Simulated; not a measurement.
**A computed series for LiF: response to strain**

Base system: LiF in the rock salt structure (space group Fm-3m, No. 225; a = 4.008 Å). Axes: x, y, z lie along the cube axes.

Strains are applied to the cell and any free atomic positions relax; under biaxial strain the out-of-plane vector relaxes too.

Calculations: PBEsol, PAW, 420 eV (no SOC).

Notes on the quantities. pressure: mean of the normal stresses, compression positive; energy relative to the base: free energy F.

```csv
case,ratio −ε⊥/ε∥,band gap,pressure,energy relative to the base
base,–,9.05 eV,-0.01 GPa,0 meV/atom
"biaxial strain −3.00 %, plane normal [001], relaxed out of plane",0.79,9.31 eV,3.35 GPa,+7.0 meV/atom
"biaxial strain −2.50 %, plane normal [001], relaxed out of plane",0.78,9.27 eV,2.70 GPa,+4.8 meV/atom
"biaxial strain −1.50 %, plane normal [001], relaxed out of plane",0.75,9.18 eV,1.52 GPa,+1.6 meV/atom
"biaxial strain −1.00 %, plane normal [001], relaxed out of plane",0.74,9.14 eV,0.98 GPa,+0.7 meV/atom
"biaxial strain +0.50 %, plane normal [001], relaxed out of plane",–,8.99 eV,-0.45 GPa,+0.2 meV/atom
"biaxial strain +1.00 %, plane normal [001], relaxed out of plane",0.71,8.92 eV,-0.87 GPa,+0.7 meV/atom
"biaxial strain +1.50 %, plane normal [001], relaxed out of plane",0.70,8.86 eV,-1.26 GPa,+1.5 meV/atom
"biaxial strain +2.50 %, plane normal [001], relaxed out of plane",0.68,8.73 eV,-1.96 GPa,+3.9 meV/atom
"biaxial strain +3.00 %, plane normal [001], relaxed out of plane",0.67,8.66 eV,-2.27 GPa,+5.5 meV/atom
```

No phonon test of stability was made.
